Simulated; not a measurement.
## A computed series for Be: point defects

Take a 16-atom supercell of Be in the hcp (Mg type) structure (space group P6_3/mmc, No. 194; a = 2.265 Å, c = 3.561 Å) at its relaxed geometry as the base.

One neutral defect a cell, atoms relaxed at fixed cell.

Calculations: Kohn–Sham DFT with the PBE functional, run with PAW and 420 eV plane waves, scalar-relativistic without spin-orbit coupling.

```json
[
 {"change": "perfect supercell", "largest displacement of a host atom from its site in the perfect cell": "–", "pressure": "0.0 GPa"},
 {"change": "Ca on a Be site", "largest displacement of a host atom from its site in the perfect cell": "0.61 Å", "pressure": "[?]"},
 {"change": "Be vacancy", "largest displacement of a host atom from its site in the perfect cell": "[?]", "pressure": "-1.6 GPa"},
 {"change": "Be interstitial (started 1.34 Å from the nearest host atom), symmetric start", "largest displacement of a host atom from its site in the perfect cell": "0.96 Å", "pressure": "18.0 GPa"},
 {"change": "Sr on a Be site", "largest displacement of a host atom from its site in the perfect cell": "1.44 Å", "pressure": "34.8 GPa"},
 {"change": "Be interstitial (started 1.58 Å from the nearest host atom)", "largest displacement of a host atom from its site in the perfect cell": "[?]", "pressure": "14.1 GPa"}
]
```

Task: What belongs in the blanks?

Result: 
- Ca on a Be site, pressure: 27.0 GPa
- Be vacancy, largest displacement of a host atom from its site in the perfect cell: 0.04 Å
- Be interstitial (started 1.58 Å from the nearest host atom), largest displacement of a host atom from its site in the perfect cell: 1.04 Å

In so small a cell the defect repeats every few ångströms: this is an ordered compound, not a dilute defect. Defects with a symmetric start kept the site's symmetry and may sit on a saddle; the others started slightly shaken.
